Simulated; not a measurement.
A run: Pt with a change (biaxial strain +2.39 %, plane normal [110], relaxed out of plane); the program, PBE, PAW, cutoff 420 eV, no spin-orbit coupling, earlier PAW set.

Input:

Input:
```yaml
crystal:
  lattice:
    - [0, 0, -2.745722759]
    - [-1.4378340175, 2.033404368, -1.3728613795]
    - [1.4378340175, 2.033404368, -1.3728613795]
  atoms:
    - { symbol: Pt, position: [0, 0, 0] }
basis: { ecutwfc: 420, ecutrho_ratio: 4, xc_grid: 2, fft_grid_basis: typed }
kpoints: { mp_grid: { grid: [28, 28, 28] } }
hamiltonian:
  xc: pbe
  dispersion: none
  pseudopotentials: { paw: { folder: ./paw }, kind: paw }
scf: { occupations: { method: fermi_dirac, width: 0.1 }, convergence: { dr2_threshold: 0.0000000001 } }
output: { forces: true, stress: true }
checkpoint: { write: state.ck, write_every: 1000 }
```

Output (explanatory and most iteration lines left out):

```
Pseudopotential: Pt, paw, valence charge 18
Crystal: 1 atoms, lattice volume = 16.055 Å³
Basis set: ecut = 420 eV, 323 PW (Γ), exchange–correlation on 40×40×40 points (8 copies of the dense FFT grid, shifted against one another)
Bands: 13, of which v1, the nominal top of the filled ones, is band 9 counted from 1 (8 counted from 0)
Symmetry: 8 space group operations
Space group: Immm (ITA 71), of the structure as read, at distance tolerance 2.5e-5 Å
k-points: 3060 of 21952
Functional: x = pbe(κ = 0.804, μ = 0.2195149727645171), c = pbe(β = 0.06672455060314922)
SCF iter   1: F=—  HF=-12525.065342 eV  |F-HF|=—  |Δ(HF+E_count)|=         —  Δρ=8.38e-2  dr2=1.12e0  ethr=3.10e-3  ⟨swp⟩=5.0  Hψ=201923  notcnv=0
SCF iter   2: F=—  HF=-12524.776512 eV  |F-HF|=—  |Δ(HF+E_count)|=   2.89e-1  Δρ=3.82e-2  dr2=2.18e-1  ethr=3.10e-3  ⟨swp⟩=2.0  Hψ=75826  notcnv=0
SCF 1 converged in 8 iterations: F = -12524.720617 eV  dr2 = 1.52e-11
SCF converged after 8 iterations
Free energy (F): -12524.720617 eV
Internal energy: -12524.662934 eV  (E = F + TS)
E sigma→0 (E₀):  -12524.691776 eV
Entropy (-TS):   -0.057683 eV (-57.683 meV/atom)
Fermi energy:    21.518971 eV
--- Forces (eV/Å), atoms counted from 1 ---
  atom   1  Pt    -0.00000000    -0.00000000     0.00000000
--- Stress (GPa, compression-positive) ---
       -7.944731       0.000000       0.000000
        0.000000      -7.527830      -0.000000
        0.000000      -0.000000      -0.036449
  P = ⅓ Tr σ = -5.1697 GPa (-51.697 kbar)
```

A biaxial case was relaxed in a doubled cell and then solved in the primitive one. Whether these cells are dynamically stable was not tested. The final runs are not spin-polarised. The cell was made from Pt in the fcc (Cu type) structure (space group Fm-3m, No. 225) by this change: biaxial strain +2.39 %, plane normal [110], relaxed out of plane. Pt lies near a magnetic instability that expansion can trigger; it was not tested.
